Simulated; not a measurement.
# N2 on monolayer 1H WS2, one in a 3x3 cell, started at the site 'over W at depth 1.6 Å'

Host crystal: monolayer 1H WS2, with a band gap (PBE, scalar-relativistic without spin-orbit coupling).

All values below come from PBE with D3(BJ) dispersion (plane waves to 420 eV, PAW).

Set-up: 29 atoms; mesh 2x2x1; 0.01 eV smearing; dipole correction on; 1 atoms held, the rest relaxed; no symmetry held; no spin, no spin-orbit, no U. At the end no host atom lies within bonding distance. In D3-corrected PBE it is, or lies within 0.03 eV of, the lowest of the starts that converged.

```yaml
adsorption energy against N2(g): -105 meV
change_of_the_step_from_the_bottom_to_the_top_vacuum_level_against_the_clean_slab: -0.006 eV
energy_released_by_relaxation: 0.34 eV
height of the binding atom over the mean of the host atoms within 0.3 Å of the top one: 3.008 Å
nearest_host_atoms_of_the_binding_atom: S at 3.53 Å, S at 3.53 Å, S at 3.53 Å
largest_move_of_a_host_atom: 0.01 Å
cost: about 4 core-minutes (a rough figure)
```

A negative adsorption energy means that the adsorbate is more stable on the surface than in its reference.
